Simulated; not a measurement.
The reference is Bi2TeO2 (space group I4/mmm, No. 139; a = 3.967 Å, c = 12.629 Å; the known layered oxytelluride Bi2O2Te, anti-ThCr2Si2 type).

Levels (PAW): PBEsol (420 eV, spin-orbit coupling left out); PBEsol+SOC (420 eV, noncollinear with spin-orbit coupling).

The geometry is relaxed with PBEsol.

- PBEsol pressure: 0.0 GPa

Predict the pressure from PBEsol+SOC.

The pressure goes from zero to 0.6 GPa.

Single points use the geometry relaxed with PBEsol. The spin-orbit shifts are approximate. Stability against distortions was not tested. The runs without spin-orbit coupling are not spin-polarised.
